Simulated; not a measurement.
The parent structure is MgO in the rock salt structure (space group Fm-3m, No. 225).

```yaml
crystal:
  lattice:
    - [0.00000, 2.10219, 2.10219]
    - [2.10219, 0.00000, 2.10219]
    - [2.10219, 2.10219, 0.00000]
  atoms:
    - { symbol: O, position: [0.00000, 0.00000, 0.00000] }
    - { symbol: Mg, position: [0.50000, 0.50000, 0.50000] }
```

Cartesian axes are those of the cell as printed.

Method: plane-wave PAW DFT at the r2SCAN level (unnamed code 500 eV), spin-orbit coupling left out.

Before the change:

```
Property                               Result
-----------------------------  --------------
Electron mass                  0.36 mₑ (at Γ)
Shortest interatomic distance         2.102 Å
```

Modification: uniaxial strain ε_xx = +4.97 %, all other strain components held at zero, atoms relaxed at fixed cell.

What does the calculation give for the stress after the change?

The stress (xx, yy, zz, yz, xz, xy; compression positive) amounts to (-11.41, -4.25, -4.25, 0.00, 0.00, 0.00) GPa.

Predict the new electron mass.

The electron mass goes from 0.36 mₑ (at Γ) to 0.33 mₑ along x, 0.36 mₑ across (at Γ).

The levels and masses belong to the bands next to the band gap. Effective masses come from finite differences of ±0.01 Å⁻¹. Whether these cells are dynamically stable was not tested.
